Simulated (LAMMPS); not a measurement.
Consider a symmetric tilt boundary about [001] in Ag (fcc), boundary plane (410) in molecular dynamics.

Method: classical MD, pair style eam, the elements' _u3.eam files (universal-3 set of Foiles, Baskes and Daw); code LAMMPS.

Σ17, energy 0.69 J/m² at 0 K; heated in steps, 60 ps sampled at each, free outer surfaces; steps at which the grains lost their order are left out.

| T (K) | disordered width (Å) | disordered share in the grains |
|---|---|---|
| 618 | 1.3 | 0.00 |
| 864 | 2.7 | 0.00 |
| 988 | ___ | 0.00 |
| 1112 | ___ | 0.00 |

Q: Some entries are withheld; supply them.

A: 
- 1112, disordered width (Å): 8.7
- 988, disordered width (Å): 4.3
